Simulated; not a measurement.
A 96-atom cell of extra hole seeded on O in monoclinic HfO2, charge +1, off equilibrium (a step of a relaxation). The numbers are results of PBE, PAW (plane waves to 420 eV), not measurements. Γ-point k-points, spin-polarised from a moment of 1 μB. The relaxation began from host sites, with small random moves. The hole doesn't stay on the seeded O: by the end it is spread over many O atoms, with about 0.03 μB on each, so no localised polaron forms in this run.

```
96
Lattice="10.323 0.000 0.003 0.000 10.424 0.000 -1.800 0.000 10.552" Properties=species:S:1:pos:R:3 pbc="T T T"
Hf     1.243     0.222     1.106
Hf     0.794     2.391     3.740
Hf     3.470     2.819     1.545
Hf     3.016     4.996     4.180
O     -0.415     0.894     4.474
O      0.032     1.715     1.840
O      1.435     3.873     5.162
O      1.890     3.941     2.524
O      2.376     1.268     2.763
O      2.825     1.339     0.122
O      4.241     3.516     3.434
O      4.681     4.313     0.798
Hf     0.347     0.219     6.376
Hf    -0.105     2.387     9.016
Hf     2.573     2.822     6.820
Hf     2.116     4.994     9.456
O     -1.317     0.895     9.757
O     -0.862     1.716     7.114
O      0.536     3.873    10.439
O      0.989     3.946     7.804
O      1.475     1.266     8.034
O      1.927     1.341     5.400
O      3.337     3.508     8.711
O      3.786     4.306     6.070
Hf     1.248     5.425     1.103
Hf     0.796     7.597     3.740
Hf     3.469     8.036     1.542
Hf     3.022    10.206     4.179
O     -0.417     6.106     4.481
O      0.030     6.914     1.848
O      1.440     9.082     5.161
O      1.887     9.157     2.525
O      2.375     6.481     2.756
O      2.826     6.553     0.116
O      4.236     8.721     3.436
O      4.685     9.522     0.799
Hf     0.348     5.424     6.375
Hf    -0.107     7.596     9.012
Hf     2.572     8.033     6.815
Hf     2.121    10.201     9.454
O     -1.319     6.111     9.761
O     -0.872     6.915     7.119
O      0.538     9.086    10.435
O      0.993     9.159     7.799
O      1.477     6.476     8.029
O      1.931     6.547     5.395
O      3.340     8.716     8.711
O      3.789     9.523     6.073
Hf     6.404     0.218     1.103
Hf     5.954     2.388     3.740
Hf     8.633     2.827     1.545
Hf     8.183     4.992     4.181
O      4.738     0.902     4.483
O      5.191     1.702     1.848
O      6.602     3.872     5.161
O      7.052     3.943     2.522
O      7.533     1.264     2.765
O      7.987     1.341     0.124
O      9.398     3.507     3.442
O      9.847     4.315     0.806
Hf     5.505     0.218     6.376
Hf     5.057     2.388     9.017
Hf     7.737     2.825     6.820
Hf     7.288     4.993     9.458
O      3.842     0.899     9.757
O      4.295     1.708     7.119
O      5.706     3.871    10.439
O      6.152     3.944     7.800
O      6.640     1.268     8.042
O      7.085     1.339     5.402
O      8.496     3.504     8.719
O      8.946     4.315     6.080
Hf     6.399     5.427     1.101
Hf     5.951     7.598     3.737
Hf     8.638     8.031     1.546
Hf     8.188    10.202     4.182
O      4.734     6.118     4.485
O      5.186     6.915     1.845
O      6.604     9.083     5.158
O      7.054     9.156     2.520
O      7.533     6.475     2.761
O      7.982     6.551     0.125
O      9.392     8.707     3.449
O      9.847     9.524     0.809
Hf     5.507     5.425     6.374
Hf     5.059     7.596     9.011
Hf     7.736     8.036     6.817
Hf     7.286    10.204     9.461
O      3.842     6.109     9.756
O      4.292     6.912     7.117
O      5.705     9.084    10.435
O      6.154     9.158     7.797
O      6.640     6.476     8.033
O      7.084     6.550     5.398
O      8.497     8.714     8.719
O      8.947     9.528     6.084
```

**Question.** Which atoms (counted from 1) feel the largest forces, and how much energy is released from this step to the end of the relaxation?

**Answer.** 
```tsv
atom	Fx	Fy	Fz	size (eV/Å)
Hf4	0.18	-0.06	0.01	0.18
Hf37	-0.16	0.09	0.03	0.18
Hf25	-0.14	0.10	-0.05	0.18
```
From this step to the end, relaxation lowers the energy by 0.011 eV.
